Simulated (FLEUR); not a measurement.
## FLEUR run on CsCl (Cm, 2 atoms in the cell): self-consistent single point

Computed with PBEsol, all-electron FLAPW (FLEUR), scalar-relativistic valence in FLEUR.

The input file:

Input of the input generator:

```
CsCl
&input film=f /
7.8304581426 0.0000000000 0.0000000000
0.0000000000 7.8304581426 0.0000000000
0.0000000000 0.0000000000 7.8304581426
1.0
1.0 1.0 1.0

2
55 0.0153080000 -0.0035980000 0.0035590000
17 0.4846920000 0.5035980000 0.4964410000

&comp jspins=1 /
&exco xctyp='PBEs' /
&kpt div1=4 div2=4 div3=4 gamma=t /
&end /
```

```xml
<?xml version="1.0" encoding="UTF-8" standalone="no"?>
<fleurInput fleurInputVersion="0.39">
   <comment>
      CsCl                                                                                                
   </comment>
   <calculationSetup>
      <cutoffs Kmax="3.8" Gmax="15.2" GmaxXC="15.2" numbands="0"/>
      <scfLoop itmax="60" minDistance="0.00001" maxIterBroyd="25" imix="Anderson" alpha="0.05" precondParam="0.0" spinf="2.0"/>
      <coreElectrons ctail="T" frcor="F" kcrel="0" coretail_lmax="0"/>
      <xcFunctional name="PBEs" relativisticCorrections="F"/>
      <magnetism jspins="1"/>
      <soc l_soc="F" theta="0.0" phi="0.0" spav="F"/>
      <expertModes spex="0" secvar="F"/>
      <geometryOptimization l_f="T" forcealpha="1.0" forcemix="BFGS" epsdisp="0.00001" epsforce="0.00001"/>
      <ldaU l_linMix="F" mixParam="0.05" spinf="1.0"/>
   </calculationSetup>
   <cell>
      <bzIntegration valenceElectrons="16.0" mode="hist" fermiSmearingEnergy="0.0001">
         <kPointListSelection listName="default-1"/>
         <!-- k-points included here -->
         <xi:include xmlns:xi="http://www.w3.org/2001/XInclude" href="kpts.xml"> </xi:include>
      </bzIntegration>
      <!-- symmetry operations included here -->
      <xi:include xmlns:xi="http://www.w3.org/2001/XInclude" href="sym.xml"> </xi:include>
      <bulkLattice scale="1.0">
         <bravaisMatrix>
            <row-1>    7.8304581426000004     0.0000000000000000     0.0000000000000000</row-1>
            <row-2>    0.0000000000000000     7.8304581426000004     0.0000000000000000</row-2>
            <row-3>    0.0000000000000000     0.0000000000000000     7.8304581426000004</row-3>
         </bravaisMatrix>
      </bulkLattice>
   </cell>
   <atomSpecies>
      <species name="Cesium (Cs)" element="Cs" atomicNumber="55">
         <mtSphere radius="2.68" gridPoints="925" logIncrement="0.014"/>
         <atomicCutoffs lmax="10" lnonsphr="8"/>
         <electronConfig flipSpins="F">
            <coreConfig>(1s1/2) (2s1/2) (2p1/2) (2p3/2) (3s1/2) (3p1/2) (3p3/2) (4s1/2) (3d3/2) (3d5/2) (4p1/2) (4p3/2) (4d3/2) (4d5/2)</coreConfig>
            <valenceConfig>(5s1/2) (5p1/2) (5p3/2) (6s1/2)</valenceConfig>
            <stateOccupation state="(6s1/2)" spinUp="0.5" spinDown="0.5"/>
         </electronConfig>
         <energyParameters s="6" p="6" d="5" f="4"/>
         <lo type="SCLO" l="0" n="5" eDeriv="0"/>
         <lo type="SCLO" l="1" n="5" eDeriv="0"/>
      </species>
      <species name="Chlorine (Cl)" element="Cl" atomicNumber="17">
         <mtSphere radius="2.68" gridPoints="925" logIncrement="0.013"/>
         <atomicCutoffs lmax="10" lnonsphr="8"/>
         <electronConfig flipSpins="F">
            <coreConfig>(1s1/2) (2s1/2) (2p1/2) (2p3/2)</coreConfig>
            <valenceConfig>(3s1/2) (3p1/2) (3p3/2)</valenceConfig>
            <stateOccupation state="(3p1/2)" spinUp="0.8333333333333" spinDown="0.8333333333333"/>
            <stateOccupation state="(3p3/2)" spinUp="1.6666666666667" spinDown="1.6666666666667"/>
         </electronConfig>
         <energyParameters s="3" p="3" d="3" f="4"/>
      </species>
   </atomSpecies>
   <atomGroups>
      <atomGroup species="Cesium (Cs)">
         <relPos label="                   1">.0153080000 -.0035980000 .0035590000</relPos>
         <force calculate="T" relaxXYZ="TTT"/>
      </atomGroup>
      <atomGroup species="Chlorine (Cl)">
         <relPos label="                   2">.4846920000 -.4964020000 .4964410000</relPos>
         <force calculate="T" relaxXYZ="TTT"/>
      </atomGroup>
   </atomGroups>
   <output dos="F" band="F" slice="F">
      <checks vchk="F" cdinf="F"/>
      <bandDOS minEnergy="-.5*Htr" maxEnergy="0.5*Htr" sigma="0.015" storeEVData="T"/>
      <vacuumDOS vacdos="F" integ="F" star="F" nstars="0" locx1="0.0" locy1="0.0" locx2="0.0" locy2="0.0" nstm="0" tworkf="0.0"/>
      <unfoldingBand unfoldBand="F" supercellX="1" supercellY="1" supercellZ="1"/>
      <plotting iplot="0" polar="F">
         <plot TwoD="T" vec1="  1.0  0.0  0.0" vec2="  0.0  1.0  0.0" vec3="  0.0  0.0  1.0" zero="  0.0  0.0  0.0" file="plot"/>
      </plotting>
      <chargeDensitySlicing numkpt="0" minEigenval="0.0" maxEigenval="0.0" nnne="0" pallst="F"/>
      <specialOutput eonly="F"/>
      <magneticCircularDichroism mcd="F" energyLo="-10.0" energyUp="0.0"/>
   </output>
  <!-- We include the file relax.xml here to enable relaxations (see documentation) -->
  <xi:include xmlns:xi="http://www.w3.org/2001/XInclude" href="relax.xml"> <xi:fallback/> </xi:include>
</fleurInput>
```

The program printed (abridged):

```
      Welcome to FLEUR        (www.flapw.de)
      MaX-Release 8.1          (www.max-centre.eu)

 ========== k-point set info ==========
 Selected k-point list: default-1
 k-point list type: mesh
 4 x 4 x 4
 Number of k points: 36

 ------------Calculation Setup---------------------------
           1           2           3           4           6           9          12          18          36
 Number of basis functions:          478
 Iteration:     1   Distance:       4.83050078 me/bohr^3
 Iteration:     2   Distance:       4.28742355 me/bohr^3
 Iteration:     3   Distance:       1.86885718 me/bohr^3
 Iteration:     4   Distance:       1.45510572 me/bohr^3
 Iteration:     5   Distance:       0.43044156 me/bohr^3
 Iteration:     6   Distance:       0.08870659 me/bohr^3
   [... 5 lines left out ...]
 Iteration:    12   Distance:       0.00031057 me/bohr^3
 Iteration:    13   Distance:       0.00012722 me/bohr^3
 Iteration:    14   Distance:       0.00001427 me/bohr^3
 Iteration:    15   Distance:       0.00001352 me/bohr^3
 Iteration:    16   Distance:       0.00000211 me/bohr^3
 Reset of history

 Run finished successfully
 Stop message:
   Structural relaxation: new displacements generated

[file out, last iteration]
             iter=     17
          p o t e n t i a l   g e n e r a t o r
[...]
          integral of pseudo charge density inside the slab=        0.000000   0.000000
     coulomb potential in the interstitial region:
          density-coulomb potential integrals
          total density-coulomb potenti   -13506.8362096397
          density-effective potential integrals for spin  1
          total density-effective poten   -1.3792159834E+04
          charge density-energy density integrals
          total charge density-energy d   -2.1712641109E+02
 Updated energy parameters for spin:           1
  Atom    1 6s branch from -0.40 to  3.25 htr. ; e_l =  0.1742
  Atom    1 6p branch from  0.27 to  3.99 htr. ; e_l =  0.2855
  Atom    1 5d branch from -2.36 to  1.38 htr. ; e_l =  0.2534
  Atom    1 4f branch from -9.99 to  0.87 htr. ; e_l =  0.4315
  Atom    1 5s branch from -7.72 to -0.40 htr. ; e_l(l -0.6321
  Atom    1 5p branch from -5.54 to  0.27 htr. ; e_l(l -0.1682
  Atom    2 3s branch from -8.84 to -0.22 htr. ; e_l = -0.3604
  Atom    2 3p branch from -6.61 to  0.32 htr. ; e_l =  0.0659
  Atom    2 3d branch from -9.99 to  1.12 htr. ; e_l =  0.4790
  Atom    2 4f branch from -9.99 to  2.71 htr. ; e_l =  0.6695
[...]
 fermi energy and band-weighting factors:
at   0.00000   0.00000   0.00000   k-weight:    0.015625
   13 eigenvalues :
   -0.628838   -0.363012   -0.131878   -0.131868   -0.131735    0.082445    0.082827    0.082902
    0.271523    0.277523    0.278811    0.448030    0.449037
   [... 2 blocks of this kind left out ...]

[...]
FERMIE:
          first approx. to ef    (T=0)  :   0.082902 htr   (energy of the highest occ. eigenvalue)
          number of occ. states  (T=0)  :        288
          first approx. to seigv (T=0)  :  -2.428041 htr
          sum of weights of occ. states :   8.000000
          sum of semicore charge        :   0.000000 e
FERHIS:  Fermi-Energy by histogram:
          bandgap                     :   0.188621 htr
          charge neutrality (T=0)     :   0.000000    (zero if the highest occ. eigenvalue is "entirely" occupied)
          no eigenvalues within 8 tkb of ef reverts to the t=0 k method.
          number of occ. states       :       288
          sum of the valence weights  :    8.000000
          entropy         :   0.000000 *kb htr/K =   0.00000 htr/K
          sum of val. single particle energies:        -2.4280413364 htr
 Direct bandgap for spin            1 :   0.18862077202635374       Htr
 at k-point            1  with k-vector    0.0000000000000000        0.0000000000000000        0.0000000000000000
          valence density: spin= 1
[...]
     l-like charge
     atom     s        p        d        f        total
 -->  1    1.87220  4.86706  0.03379  0.00517    6.77879
 -->  2    1.88334  4.77066  0.00871  0.00173    6.66489
          total charge for spin  1=   16.000000
          interst. charge =       2.556324
          mt charge=              6.778786    6.664890
          total charge  =   16.000000
          z= 55.     r(1)=  0.645805E-05     dx= 0.014000     m.t.index= 925
               n    l     j    energy       weight
               1.   0.   0.5-1313.6073      2.0000
               2.   0.   0.5 -205.6849      2.0000
               2.   1.   0.5 -193.5004      2.0000
   [... 11 lines left out ...]
          atom type    1  (spin 1)
          kinetic energy=  0.825505528343E+04     sum of the eigenvalues= -0.477590016775E+04
          0.00203936  electrons lost from core.
          z= 17.     r(1)=  0.162701E-04     dx= 0.013000     m.t.index= 925
               n    l     j    energy       weight
               1.   0.   0.5 -100.5038      2.0000
               2.   0.   0.5   -8.8405      2.0000
               2.   1.   0.5   -6.6482      2.0000
               2.   1.   1.5   -6.5860      4.0000
          atom type    2  (spin 1)
          kinetic energy=  0.443902493792E+03     sum of the eigenvalues= -0.258329263097E+03
          0.00000045  electrons lost from core.
          total charge for spin  1=   72.000000
          interst. charge =       2.558364
          mt charge=             52.776746   16.664889
          total charge  =   72.000000
          zc=    72.000000     qfix=    1.000000
     t o t a l  e n e r g y
          sum of eigenvalues =             -5036.6574721877
          density-coulomb potential int   -13506.8362096397
          density-effective potential i   -13792.1598340576
          charge density-ex.-corr.energ     -217.1264110927
          el.-nucl. inter. diff. m.t.       9453.8050447619
          Madelung term for atom type:       -25.7278750027
          el.-nucl. inter. diff. m.t.        549.9049114690
          Madelung term for atom type:        -3.6452965261
 ---->    total energy=                    -8248.1252818024 htr
 ---->    (input%tkb*entropy) TS=              0.0000000000 htr
 ---->    free energy=                     -8248.1252818024 htr
      extrapolation for T->0
 ---->    total electron energy=           -8248.1252818024 htr
 ***** TOTAL FORCES ON ATOMS *****
 TOTAL FORCE FOR ATOM TYPE=  1  X=  0.120   Y= -0.028   Z=  0.028
                       FX_TOT=-0.001546 FY_TOT= 0.000392 FZ_TOT=-0.000388
 TOTAL FORCE FOR ATOM TYPE=  2  X=  3.795   Y= -3.887   Z=  3.887
                       FX_TOT= 0.001547 FY_TOT=-0.000385 FZ_TOT= 0.000381
```

The run converged in 16 iterations. FLEUR gives forces in its relaxation mode, with a further iteration, so its stop message speaks of a relaxation.

The starting cell comes from a database of computed structures (which also holds hypothetical and non-ambient phases and stackings), without a prior relaxation at this level. Its atoms were displaced at random from the sites of space group no. 221. Values depend on the basis (sphere radii, cutoffs, local orbitals), which need not be converged.

Cost on one core of a shared machine: roughly 2 min.
